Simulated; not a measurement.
Base system: BN in the zinc blende structure (space group F-43m, No. 216; a = 3.5805 Å).

All numbers come from LDA (plane waves to 420 eV, PAW, no spin-orbit coupling).

For the base:

The gap character is indirect, Γ → X, the hole masses of the three degenerate bands along [100] are 0.52, 0.52, 0.53 mₑ (at Γ) and the pressure is -0.01 GPa. The smallest direct gap is 8.83 eV.

The change: the cell is scaled by 1.0250 in all directions, atoms relaxed at fixed cell.

Question: Predict the new gap character, hole mass, pressure, mean gap deformation potential ΔEg/Δln V and smallest direct gap.

Answer: The gap character stays indirect, Γ → X; the hole mass (degenerate bands, along [100]) changes from 0.52, 0.52, 0.53 mₑ (at Γ) to 0.50, 0.54, 0.54 mₑ (at Γ); the pressure drops by 26.00 GPa to -26.01 GPa; the mean gap deformation potential ΔEg/Δln V amounts to -1.2 eV; the smallest direct gap drops by 0.35 eV (8.83 eV → 8.48 eV).

The cells carry an imposed strain or load. Effective masses come from finite differences of ±0.01 Å⁻¹. No phonon test of stability was made.

The program is a first-principles code.
